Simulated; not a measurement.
The reference is WC (space group P-6m2, No. 187; a = 2.923 Å, c = 2.846 Å; relaxed with 0.1 eV smearing). Axes: x lies along a and z along c of the hexagonal cell.

(Cell as relaxed with PBE.)

Levels (PAW, earlier PAW set): PBE (420 eV, no spin-orbit coupling); r2SCAN (500 eV, scalar-relativistic without spin-orbit coupling).

Each level relaxes its own structure.

| base | PBE | r2SCAN |
|---|---|---|
| volume per atom | 10.53 Å³ | 10.42 Å³ |
| lattice parameter a | 2.923 Å | 2.913 Å |
| band gap | zero | zero |

Modification: the cell is stretched by 2.72 % along x with no lateral relaxation, atoms relaxed at fixed cell.

| quantity | PBE | r2SCAN |
|---|---|---|
| energy relative to the base (free energy F) | +16 meV/atom | ___ |
| pressure (mean of the normal stresses, compression positive) | -9.1 GPa | ___ |
| shortest interatomic distance | 2.213 Å | ___ |
| band gap | zero | ___ |

Task: Predict the r2SCAN column.

Result: 
- energy relative to the base (free energy F), r2SCAN: +17 meV/atom
- pressure (mean of the normal stresses, compression positive), r2SCAN: -9.6 GPa
- shortest interatomic distance, r2SCAN: 2.205 Å
- band gap, r2SCAN: zero

PBE's energy relative to the base lies 0.7 meV/atom below r2SCAN's; PBE's pressure lies 0.5 GPa above r2SCAN's; PBE's shortest interatomic distance lies 0.008 Å above r2SCAN's (0.4 %); the two agree on the band gap. Neither level is exact; r2SCAN is the comparison here, not a measurement.

The cells carry an imposed strain or load. No phonon test of stability was made. The final runs are not spin-polarised.
